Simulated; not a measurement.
Start from C in the graphite type structure (space group P6_3/mmc, No. 194; a = 2.465 Å, c = 6.730 Å). Axes: x lies along a and z along c of the hexagonal cell.

Calculations: plane-wave PAW DFT at the PBE-D3(BJ) level (unnamed code 420 eV), without spin-orbit coupling.

One change was made to it. Results:

The energy increases by 18 meV/atom; the volume per atom rises by 0.44 Å³, from 8.85 Å³ to 9.29 Å³; the pressure goes from zero to -12.8 GPa; the space group remains P6_3/mmc (No. 194).

What was done to the base? (Under biaxial strain, the cell height along the normal was relaxed.)
A. isotropic strain +1.62 %
B. biaxial strain +0.38 %, plane normal [001]
C. biaxial strain +4.74 %, plane normal [001]
D. biaxial strain +1.24 %, plane normal [001]
E. biaxial strain +2.26 %, plane normal [001]

A, isotropic strain +1.62 %. For comparison, the pressure in the other runs: biaxial strain +1.24 %, plane normal [001] gives -10.1 GPa; biaxial strain +0.38 %, plane normal [001] gives -3.2 GPa; biaxial strain +2.26 %, plane normal [001] gives -17.4 GPa; biaxial strain +4.74 %, plane normal [001] gives -31.7 GPa.

The pressure under isotropic strain is the mean of a very uneven stress: -19.1 GPa within the layers and only -0.4 GPa along c (k-mesh 15 × 15 × 5). No symmetry-breaking start was tried, so stability is untested.
